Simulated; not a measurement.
An input for Ir 7H (hcccchc) (a stacking that need not occur in nature):

Input:
```yaml
crystal:
  lattice:
    - [2.73710693, 0.0, 0.0]
    - [-1.368553465, 2.370404134, -0.000000017]
    - [0.0, -0.000000109, 15.643869452]
  atoms:
    - { symbol: Ir, position: [0.0, 0.0, 0.0] }
    - { symbol: Ir, position: [0.6666667, 1.3333333, 0.1428571] }
    - { symbol: Ir, position: [0.3333333, 0.6666667, 0.2857143] }
    - { symbol: Ir, position: [0.0, 0.0, 0.4285714] }
    - { symbol: Ir, position: [0.6666667, 1.3333333, 0.5714286] }
    - { symbol: Ir, position: [0.3333333, 0.6666667, 0.7142857] }
    - { symbol: Ir, position: [0.6666667, 1.3333333, 0.8571429] }
basis:
  ecutwfc: 420
  ecutrho_ratio: 4
  xc_grid: 2
kpoints:
  mp_grid: { grid: [21, 21, 3] }
hamiltonian:
  xc: pbe
  dispersion: none
  pseudopotentials: { kind: paw }
scf:
  n_extra_bands: 22
  occupations: { method: fermi_dirac, width: 0.05 }
output:
  forces: true
  stress: true
relax:
  f_tol: 0.01
  max_steps: 60
  cell: { stress_tol: 0.03 }
```

All values below come from PBE (plane waves to 420 eV, PAW). No spin–orbit coupling. Its k-point mesh 21×21×3, Fermi–Dirac width 0.05 eV.

Q: Write the closing report of this run, without the band table and long remarks, to eight decimals at most.

A: 
```
SCF converged after 7 iterations
Free energy (F): -83547.053972 eV
Harris-Foulkes:  -83547.053972 eV  (|F-HF|=1.46e-11)
Internal energy: -83546.996336 eV  (E = F + TS)
E sigma→0 (E₀):  -83547.025154 eV
Entropy (-TS):   -0.057636 eV (-8.234 meV/atom)
Fermi energy:    25.019265 eV
--- Per-component energies (eV) ---
  E_band       = -660.657324
  E_kinetic    = 4356.837570
  E_local      = -7653.097556  (includes V_loc(G=0)·N_el)
  E_nonlocal   = 507.603002
  E_hartree    = 2924.772063
  E_xc         = -1874.716862
  E_vxc        = -2099.265484  (∫ρ·V_xc dr)
  E_paw        = -64563.249021  (= ΣΔE_a)
  E_vpaw       = -1622.279359  (= ΣTr[D̂ρ^β])
  E_aug_tail   = 0.000378  (compensation charges beyond the density's cutoff)
  E_ewald      = -17245.145909
  E_smearing   = -0.057636  (= −TS)
  E_closure    = 0.000000  (closes the sum)
  Σ components = -83547.053972   (vs F -83547.053972, Δ=0.00e0)
--- Forces (eV/Å), atoms counted from 1 ---
  atom   1  Ir    0.00000000    0.00000000    -0.00106354
  atom   2  Ir     0.00000000    0.00000000    -0.00004079
  atom   3  Ir     0.00000000    0.00000000    -0.00034156
  atom   4  Ir    0.00000000     0.00000000     0.00034156
  atom   5  Ir     0.00000000     0.00000000     0.00004079
  atom   6  Ir    0.00000000     0.00000000     0.00106354
  atom   7  Ir    0.00000000    0.00000000     0.00000000
  max |Σ_I F_I| component: 2.28e-17 eV/Å
--- Stress (GPa, compression-positive) ---
       -0.019263       0.000000       0.000000
        0.000000      -0.019263       0.000000
        0.000000       0.000000      -0.010385
  P = ⅓ Tr σ = -0.0163 GPa (-0.163 kbar)
--- Relaxed structure (4 steps of the walk, 3 accepted, 1 SCFs on fresh bases) ---
  F+E_penalty+E_count = -83547.05397175 eV   max|allowed force component| = 1.064e-3 eV/Å   (the final SCF, on the basis selected at the relaxed cell)
  cell:  # Å, volume = 101.6082 Å³
    - [2.73851824, 0.0, 0.0]
    - [-1.36925912, 2.37162637, 0.0]
    - [0.0, 1.59722259e-9, 15.64468758]
  atoms:
    - { symbol: Ir, position: [0.0, 0.0, -0.00019785] }
    - { symbol: Ir, position: [0.66666667, 1.33333333, 0.14345668] }
    - { symbol: Ir, position: [0.33333333, 0.66666667, 0.28556711] }
    - { symbol: Ir, position: [0.0, 0.0, 0.42871860] }
    - { symbol: Ir, position: [0.66666667, 1.33333333, 0.57082904] }
    - { symbol: Ir, position: [0.33333333, 0.66666667, 0.71448356] }
    - { symbol: Ir, position: [0.66666667, 1.33333333, 0.85714286] }
```

Cost: very roughly 2.1 core-minutes.
